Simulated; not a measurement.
Cell of HfS2 on PtSe2 (PtSe2 octahedral (1T); HfS2 octahedral (1T); facing atoms over hollows or bridges; layers strained to one cell), with its geometry taken from a PBE+D3(BJ) run:

```
CELL_PARAMETERS angstrom
      3.70673     0.00000     0.00000
     -1.85337     3.21013     0.00000
      0.00000     0.00000    26.62000
ATOMIC_POSITIONS crystal
  Se 0.66667 0.33333 0.34135
  Pt 0.00000 0.00000 0.39120
  Se 0.33333 0.66667 0.44056
  S  0.66667 0.33333 0.55066
  Hf 0.33333 0.66667 0.60371
  S  0.00000 0.00000 0.65674
```

Level of theory: HSE06 (plane waves to 420 eV, PAW). Spin–orbit coupling is left out. Its k-point mesh 9×9×1, Fermi–Dirac width 0.01 eV. HSE06 ran on meshes of its own (9×9×1); its edges and gaps are taken over the mesh and over extra points off it, mostly where PBE has its edges. A dipole correction is on.

Q: Give the plane-averaged electrostatic potential energy of an electron along the normal (the smooth PAW potential), about its mean over the cell, from 5 Å under the lowest atom to 5 Å over the highest.

A: 
```
z (Å) | V (eV)
    4.141 | ############################## 3.93
    4.437 | ############################## 3.93
    4.732 | ############################## 3.93
    5.028 | ############################## 3.93
    5.324 | ############################## 3.93
    5.768 | ############################## 3.93
    6.063 | ############################## 3.92
    6.359 | ############################## 3.91
    6.655 | ############################## 3.89
    6.951 | ############################## 3.85
    7.247 | ############################## 3.74
    7.542 | ############################# 3.47
    7.838 | ############################ 2.82
    8.134 | ######################### 1.18
    8.430 | #################### -1.95
    8.873 | ################ -4.19
    9.169 | ############### -4.95
    9.465 | ############# -6.29
    9.761 | ######## -9.46
   10.056 | ### -12.31
   10.352 |  -14.11
   10.648 | # -13.35
   10.944 | ##### -10.93
   11.240 | ########### -7.52
   11.535 | ############## -5.41
   11.979 | ################# -4.14
   12.275 | ################### -2.88
   12.571 | ####################### -0.05
   12.866 | ########################### 2.22
   13.162 | ############################ 2.88
   13.458 | ############################ 2.69
   13.754 | ########################## 1.43
   14.049 | #################### -1.95
   14.345 | ############## -5.52
   14.641 | ########### -7.31
   15.085 | ######### -8.67
   15.380 | ######## -9.23
   15.676 | ##### -11.08
   15.972 | ### -12.24
   16.268 | ### -12.01
   16.564 | ###### -10.41
   16.859 | ######### -8.91
   17.155 | ######### -8.49
   17.451 | ########### -7.50
   17.747 | ############## -5.89
   18.190 | ####################### -0.54
   18.486 | ########################### 2.13
   18.782 | ############################# 3.13
   19.078 | ############################# 3.52
   19.373 | ############################## 3.67
   19.669 | ############################## 3.73
   19.965 | ############################## 3.75
   20.261 | ############################## 3.76
   20.557 | ############################## 3.76
   20.852 | ############################## 3.76
   21.296 | ############################## 3.76
   21.592 | ############################## 3.76
   21.888 | ############################## 3.76
   22.183 | ############################## 3.76
   22.479 | ############################## 3.76
```
